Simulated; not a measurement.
## Step by step: formation energy of FePt (P4/mmm) from the elements

Consider the formation energy of FePt (P4/mmm) from the elements. Reaction: Pt (fcc) + Fe (bcc) → FePt (P4/mmm). The sign is products less reactants. The value is per atom of the solid.

FePt (P4/mmm), 2 atoms in the cell; spin state with PBE: net moment 3.3 μB a cell. Conventional cell: a = b = 2.731 Å, c = 3.764 Å, α = β = γ = 90.00°.

Fe (bcc, Im-3m), 1 atom in the cell; spin state with PBE: net moment 2.2 μB a cell.

Setting: static, neutral cells (PAW) whose structures rest at the PBE level. The program runs with its PAW set soft_1. Other levels take these structures. The lattices are those relaxed with PBE, so at other levels the solids can be strained, which adds to the spread. A dispersion term (D3(BJ), or D4 for r2SCAN) was computed beside these levels and is taken off wherever the name lacks it. Space groups of crystals are read within 0.01 Å. The runs are scalar-relativistic, without spin-orbit coupling. Spin states are those reached from the starting moments, not proven ground states. Where moments are parallel, another order may lie lower. The state moves with the level: Fe (bcc) has a net moment of 2.6 μB with r2SCAN and 2.2 μB with PBE.

Total energies of the cells in eV, at zero smearing width. They compare only within one column; the weights balance every element.

```tsv
cell	atoms	weight	r2SCAN	PBEsol
FePt (P4/mmm)	2	+1	-17024.82374	-16834.60251
Pt (fcc)	1	−1	-12538.24621	-12385.36521
Fe (bcc)	1	−1	-4485.88039	-4448.83543
```

r2SCAN: (-17024.82374) − (-12538.24621) − (-4485.88039) = -0.697 eV; dividing by 2 atoms gives -0.35 eV/atom.

PBEsol: (-16834.60251) − (-12385.36521) − (-4448.83543) = -0.402 eV; dividing by 2 atoms gives -0.20 eV/atom.

What follows from the r2SCAN value: A formula unit of FePt has 2 atoms, so it forms with -0.3486 × 2 = -0.697 eV, or -67.3 kJ/mol at 96.485 kJ/mol per eV.
